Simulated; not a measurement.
The starting structures come from a database of crystals and need not be the phases stable at ambient conditions.

 Where the default PAW files enter, the runs use the earlier of the program's two default sets.

Data:

```
CELL_PARAMETERS angstrom
      3.30779     0.00000     0.00000
     -1.65390     2.86463     0.00000
      0.00000     0.00000     4.98288
ATOMIC_POSITIONS crystal
  Mg 0.33333 0.66667 0.00216
  Mg 0.66667 0.33333 0.50216
  O  0.33333 0.66667 0.40244
  O  0.66667 0.33333 0.90244
```

Space group of this cell: P6_3mc, wurtzite. The cell is taken as given.

Computed with r2SCAN (plane waves, PAW).

The current runs along the normal of the first two printed vectors; no spin-orbit coupling. Scaled by the factor s: the length along the current (ions clamped). Meshes 12×12×6 and 12×12 across the current in all rows.

```csv
s,mean pressure (GPa),slowest mid-gap decay constant κ (1/Å)
0.97,3.5,?
1.00,-0.3,0.3163
1.03,-3.3,0.3066
```

Problem. Take the slope of the slowest mid-gap decay constant κ against ln s from the two given rows, extrapolate to s = 0.97, and say what the run there gives.

Solution. Slope = (0.3066 − 0.3163) / ln 1.03, in 1/Å. The line gives 0.3163 + slope × ln 0.97 = 0.326 1/Å. The run gives 0.327 1/Å, 0.001 1/Å over the line.
